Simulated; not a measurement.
Consider this model of molten Cu20Sn10O30. The frame is taken from the liquid, at a set temperature of 1700 K (mean kinetic temperature of the stretch 1591 K), run with the CHGNet potential and a short-range wall. O atoms were pushed apart under 1.9 Å during the dynamics, to hinder bonds among them. The volume is set by the preparation, not predicted. It is a model cell: composition and starting density were chosen by hand, and all elements were melted together. Levels lie close to the Fermi energy in this frame, and no moments were tried. The stretch lasted under a few ps.

```xyz
60
Lattice="9.4397 0.0000 0.0000 0.0000 9.4397 0.0000 0.0000 0.0000 9.4397" Properties=species:S:1:pos:R:3 pbc="T T T"
Cu     9.4060     6.2543     6.2828
Cu     8.4517     6.5717     2.3651
Cu     6.4117     2.9010     2.3543
Cu     0.8978     4.5408     2.9680
Cu     4.0347     0.5743     0.2172
Cu     3.8298     4.4382     4.5643
Cu     7.7089     0.0528     1.3653
Cu     6.9871     1.2132     6.0794
Cu     8.5760     2.8624     2.2174
Cu     7.8938     8.5315     8.1066
Cu     0.7652     0.2478     0.4524
Cu     2.7378     2.3873     4.7479
Cu     8.3485     0.4961     3.8128
Cu     0.2218     9.1143     6.1900
Cu     1.0708     7.3695     3.3936
Cu     3.7691     7.7459     0.7663
Cu     3.9048     6.8503     3.9591
Cu     2.0390     8.8065     7.2875
Cu     1.9030     0.5594     2.7730
Cu     0.1000     4.1267     8.5702
Sn     5.6792     6.0545     1.5389
Sn     8.8276     3.6910     5.6493
Sn     3.3225     3.1883     1.8489
Sn     6.5311     7.1056     5.0133
Sn     4.5729     9.4334     3.2645
Sn     4.4797     9.2518     6.7872
Sn     6.7686     3.5663     8.5731
Sn     1.2352     6.2934     0.3301
Sn     3.9974     6.0969     7.9416
Sn     2.9280     3.1752     7.9270
O      0.3136     8.2157     9.0606
O      5.1835     9.1799     1.3076
O      5.1289     2.0412     8.6496
O      4.9766     1.9557     3.3043
O      3.3667     8.2966     8.4044
O      9.1245     8.3054     4.4299
O      2.5489     8.5565     4.0425
O      2.3910     7.3015     1.8595
O      9.3519     5.1410     1.4117
O      6.4892     8.4754     6.8942
O      3.9293     4.4686     6.7943
O      9.3802     0.5554     2.3538
O      2.4027     3.9481     3.5812
O      4.6412     7.0579     5.7968
O      5.5690     5.2918     8.9252
O      6.8475     3.1491     6.2782
O      4.4831     4.6611     2.5780
O      7.7086     5.7568     6.0047
O      8.2611     2.6370     0.1369
O      2.3619     1.6666     0.1152
O      0.0446     5.5317     4.2726
O      6.5108     0.0534     4.7303
O      8.8246     0.5991     7.7374
O      2.4648     4.3357     0.0788
O      8.5747     2.5857     4.0823
O      2.1259     6.2523     7.6983
O      0.9866     3.3862     7.0528
O      2.9840     1.3537     6.5776
O      6.7701     7.1935     2.7040
O      7.0343     4.4889     1.7218
```

Method: PBE, scalar-relativistic without spin-orbit coupling (plane waves to 420 eV, PAW). Sampling: the zone centre alone; Fermi-Dirac width 0.1 eV; no spin polarisation. One k-point is coarse where levels lie close to the Fermi energy, as here: forces can move by some tenths of an eV/Å on a denser mesh.

Problem. What static pressure (without the ions' kinetic part) does the frame have on this sampling and cutoff?

Solution. 13.8 kbar

Problem. Give the forces on the atoms.

Solution. 
```csv
atom,Fx,Fy,Fz
Cu1,1.85,0.82,0.25
Cu2,0.47,-0.83,-0.16
Cu3,-2.89,-0.51,1.06
Cu4,-1.71,0.72,-1.42
Cu5,-0.89,2.77,-0.35
Cu6,1.97,1.33,1.87
Cu7,-0.38,0.10,0.06
Cu8,-0.02,0.62,0.48
Cu9,1.47,-0.16,-1.59
Cu10,0.44,-0.76,0.42
Cu11,0.89,2.47,0.22
Cu12,-0.48,-1.29,0.89
Cu13,-1.41,0.10,1.75
Cu14,-3.02,0.50,-1.24
Cu15,0.26,0.59,0.64
Cu16,1.36,-0.58,0.47
Cu17,-0.83,0.40,-0.09
Cu18,-1.01,-0.06,0.44
Cu19,-0.14,-0.37,0.54
Cu20,-0.69,-0.75,0.87
Sn21,-1.11,-2.02,-0.66
Sn22,-0.59,1.49,0.46
Sn23,-0.31,-1.71,-0.98
Sn24,1.81,1.73,0.43
Sn25,0.88,0.18,0.73
Sn26,1.40,0.50,-0.55
Sn27,-1.13,-1.89,-0.58
Sn28,0.29,1.14,-1.00
Sn29,1.80,0.86,-1.26
Sn30,-0.32,-3.76,-0.55
O31,-0.62,-3.28,-0.28
O32,1.62,-1.03,0.51
O33,-0.29,1.38,-0.37
O34,-0.09,1.15,-0.85
O35,2.54,0.37,-0.12
O36,0.26,-0.41,1.24
O37,0.72,0.78,-0.17
O38,-1.97,-1.86,-0.17
O39,0.96,0.62,-0.52
O40,-0.06,-0.49,1.61
O41,0.52,-0.78,-1.56
O42,1.07,0.46,-2.20
O43,-0.16,-2.50,0.84
O44,-0.99,-0.30,0.73
O45,0.56,0.23,0.16
O46,1.24,-0.49,1.79
O47,0.85,1.57,0.28
O48,-1.78,0.01,0.31
O49,0.57,0.53,0.37
O50,0.10,-0.24,-0.19
O51,0.18,-0.02,1.07
O52,-0.27,-1.01,-2.10
O53,0.95,0.56,-2.03
O54,0.45,0.97,1.23
O55,0.09,-1.09,-0.91
O56,-3.69,0.40,0.11
O57,-0.36,0.26,-0.43
O58,-0.06,0.88,-0.80
O59,0.22,1.26,2.06
O60,-0.55,0.43,-0.75
```
(forces in eV/Å)
